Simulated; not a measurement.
Start of a relaxation of (MgTe)6/(CdTe)6 wurtzite (0001) superlattice on MgTe (MgTe and CdTe held in this type, which need not be the stable form):

```xyz
24
Lattice="4.6091 0.0000 0.0000 -2.3046 3.9916 0.0000 0.0000 0.0000 45.7117" Properties=species:S:1:pos:R:3 pbc="T T T"
Mg     0.0000     2.6611     0.0000
Te     0.0000     2.6611     2.8196
Mg     2.3046     1.3305     3.7495
Te     2.3046     1.3305     6.5691
Mg     0.0000     2.6611     7.4990
Te     0.0000     2.6611    10.3186
Mg     2.3046     1.3305    11.2485
Te     2.3046     1.3305    14.0682
Mg     0.0000     2.6611    14.9980
Te     0.0000     2.6611    17.8177
Mg     2.3046     1.3305    18.7476
Te     2.3046     1.3305    21.5672
Cd     0.0000     2.6611    22.5267
Te     0.0000     2.6611    25.4363
Cd     2.3046     1.3305    26.3958
Te     2.3046     1.3305    29.3054
Cd     0.0000     2.6611    30.2649
Te     0.0000     2.6611    33.1745
Cd     2.3046     1.3305    34.1340
Te     2.3046     1.3305    37.0436
Cd     0.0000     2.6611    38.0031
Te     0.0000     2.6611    40.9127
Cd     2.3046     1.3305    41.8722
Te     2.3046     1.3305    44.7818
```

These are PBE (plane waves to 420 eV, PAW) values and carry that method's errors. Scalar-relativistic, without spin–orbit coupling. Its k-point mesh 6×6×1, Fermi–Dirac width 0.01 eV.

Held fixed: cell quantities a, b, angles; free forces relaxed under 0.02 eV/Å.

**Question.** What does it relax into, and how much energy is released?

**Answer.** The energy falls by 0.030 eV, and the end has space group P3m1, which the start had and the run cannot lower.

```xyz
24
Lattice="4.6091 0.0000 0.0000 -2.3046 3.9916 0.0000 0.0000 0.0000 45.7223" Properties=species:S:1:pos:R:3 pbc="T T T"
Mg     0.0000     2.6611    -0.0160
Te     0.0000     2.6611     2.8099
Mg     2.3046     1.3305     3.7347
Te     2.3046     1.3305     6.5592
Mg     0.0000     2.6611     7.4836
Te     0.0000     2.6611    10.3082
Mg     2.3046     1.3305    11.2323
Te     2.3046     1.3305    14.0568
Mg     0.0000     2.6611    14.9810
Te     0.0000     2.6611    17.8056
Mg     2.3046     1.3305    18.7247
Te     2.3046     1.3305    21.5536
Cd     0.0000     2.6611    22.5679
Te     0.0000     2.6611    25.4326
Cd     2.3046     1.3305    26.4363
Te     2.3046     1.3305    29.3035
Cd     0.0000     2.6611    30.3082
Te     0.0000     2.6611    33.1753
Cd     2.3046     1.3305    34.1802
Te     2.3046     1.3305    37.0475
Cd     0.0000     2.6611    38.0520
Te     0.0000     2.6611    40.9191
Cd     2.3046     1.3305    41.9277
Te     2.3046     1.3305    44.7941
```
